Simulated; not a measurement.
Base system: InSb in the zinc blende structure (space group F-43m, No. 216; a = 6.635 Å). Axes: x, y, z lie along the cube axes.

Calculations: PBE/PAW, no SOC, earlier PAW set.

Base values:

| Quantity | Result |
|---|---|
| Pressure | 0.0 GPa |
| Shortest interatomic distance | 2.873 Å |

It is then changed as follows: biaxial strain +1.22 %, plane normal [111], relaxed out of plane (Cartesian); in-plane vectors clamped, the third vector and the atoms free.

Question: Estimate the effect on the valley order, energy relative to the base, pressure and shortest interatomic distance.

Answer: The valley order (the lowest conduction-band minima on the path, energy above the VBM, named in the base's zone) amounts to Γ 0.03 eV; L along [111] 0.22 eV; L along [1-1-1] 0.40 eV; a point along [001], about 0.8 Å⁻¹ from Γ 1.25 eV; the energy increases by 2.6 meV/atom; the pressure (mean of the normal stresses, compression positive) goes from zero to -0.6 GPa; the shortest interatomic distance increases by 0.004 Å to 2.877 Å.

Spin-orbit coupling, missing from the scalar runs, can matter with Sb. No phonon test of stability was made. The final runs are not spin-polarised. Gaps under 0.05 eV, about the width of the smearing, are given as zero.
